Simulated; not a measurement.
Consider a (111) superlattice of 10 double layers of GaP and 8 of InP (both in the zinc blende type), in-plane lattice that of GaP; the cell holds Ga10P18In8. Offsets are the edge of InP less that of GaP. Slopes are taken along the normal, in the direction that leads from a Ga or In atom to the P atom bonded to it along that normal.

Values marked by level come from PBE (plane waves to 420 eV, PAW); HSE06 (plane waves to 420 eV, PAW). Geometries and values that name no level are of the first. Scalar-relativistic, without spin–orbit coupling; PBE gaps are too small against experiment. Its k-point mesh 9×9×1, Fermi–Dirac width 0.01 eV. HSE06 ran on meshes of its own (6×6×2); its edges and gaps are taken over the mesh and over extra points off it, mostly where PBE has its edges.

Problem. Predict its period, gap and band alignment.

Solution. 
- period: 60.62 Å
- in-plane lattice vector: 3.894 Å
- strain of bulk InP held on this lattice, in plane and along the normal: -7.61 %, then +4.71 %
- PBE gap of the superlattice over the mesh and listed points off it: 0.35 eV
- slope of the mean potential energy in GaP: +1.0 MV/cm × e
- slope of the mean potential energy in InP: -1.0 MV/cm × e
- valence offset, InP less GaP (PBE): +0.69 eV
- conduction offset, InP less GaP (PBE): -0.78 eV
- alignment (PBE): type I (straddling)
- valence offset, InP less GaP (HSE06 edges on the PBE line-up): +0.73 eV
- conduction offset, InP less GaP (HSE06 edges on the PBE line-up): -0.80 eV
- alignment (HSE06 edges on the PBE line-up): type I (straddling)
